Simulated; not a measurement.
**A computed series for K: response to strain**

The parent structure is K in the bcc (W type) structure (space group Im-3m, No. 229; a = 5.288 Å; relaxed with 0.1 eV smearing). Axes: x, y, z lie along the cube axes.

Strains are applied to the cell and any free atomic positions relax; under biaxial strain the out-of-plane vector relaxes too.

The values are results of an electronic-structure code, PBE, PAW, cutoff 420 eV, without spin-orbit coupling, not measurements.

```csv
"biaxial strain, plane normal [001], relaxed out of plane (%)",out-of-plane strain (%)
0,0.00
0.5,-0.83
1,-1.63
1.5,?
2,-3.00
2.5,-3.64
3,-4.24
```

Fit ε⊥ = −νε + γε² (strains in %) to the rows shown and predict the withheld row.

Least squares on the printed values gives ν = 1.71 (the biaxial Poisson response) and γ = 0.099 (largest residual 0.02 %); this predicts -2.34 %, and the run gives -2.32 %, 0.02 higher.

No phonon test of stability was made.
